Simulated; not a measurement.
Take Cs2Se (space group Pnma, No. 62; a = 8.782 Å, b = 5.438 Å, c = 10.675 Å; a cell from a computed database, its experimental status unchecked) as the base.

All numbers come from PBEsol, without spin-orbit coupling.

For the base:

- Band gap = 1.95 eV
- Gap character = direct at Γ
- Smallest direct gap = 1.95 eV
- Width of the top valence band = 0.27 eV

It is then changed as follows: cell and atoms relaxed at a pressure of 9 GPa.

Task: What does the calculation give for the band gap, gap character, smallest direct gap and width of the top valence band after the change?

Result: The band gap increases by 0.325 eV to 2.27 eV; the gap character changes from direct at Γ to indirect, Y–Γ (25 % along) → Γ; the smallest direct gap grows by 0.468 eV to 2.41 eV; the width of the top valence band increases by 0.466 eV, from 0.27 eV to 0.73 eV.

At 9 GPa the axis ratio a/b lies over 15 % below the base's, and the structure has relaxed almost into the hexagonal Ni2In type. The changes therefore belong to a structural transition, not to plain compression of the base structure. Load acts through the strain it causes; cell and atoms are relaxed under it. Whether these cells are dynamically stable was not tested. Other high-pressure phases were not computed.
